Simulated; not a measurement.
Surface: cubic HfO2(111), 2x2 cell, 3 O-Hf-O trilayers, lowest trilayer fixed; cell 7.2 x 7.2 Å at 60°; two cation sites carry OH and two anion sites H; 12 atoms held. Method: PBE-D3(BJ) (plane waves to 420 eV, PAW). Sampling: 2x2x1 k points. The slab states were run without spin polarisation. No spin-orbit coupling. A thicker slab, a larger cell or a denser mesh can move such energies by a tenth of an eV or more. All energies are electronic energies at 0 K, without vibrations. Each state was relaxed from one prepared geometry.

One H2O a cell is brought to the surface left by an earlier step (BDMAS exchanges a ligand with a surface O-H group and HNMe2 forms), after HNMe2 has left. Relaxed result near the molecule:

```
atom    x (Å)  y (Å)   z (Å)
------  -----  -----  ------
O(0)    5.299  7.229   8.347
O(1)    2.562  7.308   9.116
O(2)    2.959  4.338   8.823
O(36)   7.532  6.438   9.727
H(37)   7.121  5.911  10.468
O(38)   5.034  3.465  10.010
H(40)   1.771  6.898   9.627
H(41)   3.617  4.035   9.513
Si(a0)  5.688  3.566  11.500
N(a10)  6.159  5.220  11.843
C(a11)  7.120  5.444  12.928
H(a12)  6.662  5.358  13.928
H(a13)  7.942  4.719  12.858
H(a14)  7.554  6.453  12.837
C(a15)  5.075  6.209  11.856
H(a16)  4.517  6.205  12.809
H(a17)  5.490  7.216  11.696
H(a18)  4.369  6.022  11.037
H(a19)  6.954  2.772  11.633
H(a20)  4.675  3.066  12.484
O(b0)   7.007  1.946  14.434
H(b1)   7.168  2.132  13.493
H(b2)   7.858  2.134  14.860
```

### Question
What is the adsorption energy against the free H2O and the slab before, and how much of it is dispersion?

### Answer
-0.15 eV (negative: bound); the D3 term gives -0.10 eV of it. Its closest contacts to the rest of the cell: H(b1)...H(a19) 1.98 Å, H(b1)...H(a16) 2.43 Å, O(b0)...H(a16) 2.77 Å.

Here BDMAS is SiH2(NMe2)2; HNMe2 is dimethylamine. The cubic phase is not the stable one at low temperature (that is monoclinic); the slab is cut from it, its cell and bottom layer are held, and oxygen atoms, those of the held layer included, sit off their ideal cubic sites.
